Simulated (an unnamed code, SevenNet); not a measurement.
## How the lattice parameter a of rock-salt LaS moves with the method

No measured value is used here.

```csv
level (code),value (Å)
SevenNet-l3i5 (SevenNet),___
LDA (unnamed code),5.768
PBE (unnamed code),5.883
rVV10 (unnamed code),5.923
r²SCAN+rVV10 (unnamed code),___
HSE06 (unnamed code),5.859
PBE0 (unnamed code),5.859
```

Task: Fill in the missing entries.

Result: 
- SevenNet-l3i5 (SevenNet), value (Å): 5.879
- r²SCAN+rVV10 (unnamed code), value (Å): 5.867

SevenNet-l3i5, LDA, PBE, rVV10, r²SCAN+rVV10, HSE06, PBE0: the relaxation could not lower the start's symmetry, so the cell can be a saddle point above a distorted one. Cutoffs and k meshes differ between the levels. The unnamed code's density-functional and Hartree–Fock values are scalar-relativistic unless marked +SOC, with PAW data made under PBE.

Machine-learned potentials (SevenNet-l3i5) are trained on DFT data, which may include these solids.
